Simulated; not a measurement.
Antifluorite Na2O, relaxed (plane waves) with several semilocal functionals. Each gives its own volume and its own bulk modulus:

```csv
level,V0 (Å³/atom),bulk modulus (GPa),ln V0,ln B0
LDA,13.158,57.10,2.5770,4.0448
PBEsol,14.035,48.47,2.6416,3.8809
PBE,14.563,45.36,2.6785,3.8146
```

Q: Fit a straight line to ln B0 against ln V0. What does it predict for r²SCAN, whose volume is 13.845 Å³/atom?

A: With x = ln V0 and y = ln B0: means 2.63237 and 3.91343; Σ(Δx Δy) = -0.01213, Σ(Δx²) = 0.005279, so the slope is -2.30. At x = 2.6279 the line gives y = 3.91343 + (-2.30) × (2.6279 − 2.63237) = 3.9237, or 50.59 GPa. The run with r²SCAN gives 52.53 GPa, +3.8 % from the line. The rows used scatter about it by up to 1.1 %, while the largest value lies 26 % above the smallest. For comparison, PBE's own equation of state has B′ = 4.3, the slope −d ln B/d ln V at a fixed functional; the two needn't agree, since functionals also differ at one volume.

The program's density-functional and Hartree–Fock values are scalar-relativistic unless marked +SOC, with PAW data made under PBE.

The program is an electronic-structure code.
